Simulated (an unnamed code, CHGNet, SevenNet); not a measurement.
AlB2-type AlB2: properties by level of theory

Reference values: lattice constant a 3.006 Å (measured, 300 K, not corrected to a static lattice, Al-deficient sample, Al0.89B2; as tabulated in Loa et al. (2002), arXiv:cond-mat/0206051); lattice parameter c 3.255 Å (measured, 300 K, no zero-point or thermal correction, Al-deficient sample, Al0.89B2; as tabulated in Loa et al. (2002), arXiv:cond-mat/0206051).

| level (code) | equilibrium lattice constant a (Å) | c axis length (Å) |
|---|---|---|
| CHGNet 0.3.0 | 3.007 | 3.265 |
| SevenNet-0 | 3.013 | 3.264 |
| SevenNet-l3i5 | 3.007 | ? |
| PBEsol (unnamed code) | 2.997 | 3.266 |
| r²SCAN (unnamed code) | ? | 3.270 |
| B3LYP (VWN-RPA form) (unnamed code) | 2.999 | ? |

**Question.** Complete the blanks.

**Answer.** 
- SevenNet-l3i5, c axis length (Å): 3.278
- r²SCAN (unnamed code), equilibrium lattice constant a (Å): 2.993
- B3LYP (VWN-RPA form) (unnamed code), c axis length (Å): 3.307

Differences from the reference values (errors of the level alone only where the reference is corrected to a static lattice):

| level | lattice constant a (%) | lattice parameter c (%) |
|---|---|---|
| CHGNet 0.3.0 | +0.03 | +0.31 |
| SevenNet-0 | +0.23 | +0.28 |
| SevenNet-l3i5 | +0.03 | +0.71 |
| PBEsol | -0.30 | +0.34 |
| r²SCAN | -0.43 | +0.46 |
| B3LYP (VWN-RPA form) | -0.23 | +1.60 |

Nearest: lattice constant a, not ranked (reference at room or unstated temperature); lattice parameter c, not ranked (reference at room or unstated temperature).

Machine-learned potentials (CHGNet 0.3.0, SevenNet-0, SevenNet-l3i5) are trained on DFT data: a solid inside that data is no test of them.

The unnamed code's density-functional and Hartree–Fock values are scalar-relativistic unless marked +SOC, with PAW data made under PBE.

Differences are worked out from the printed values.
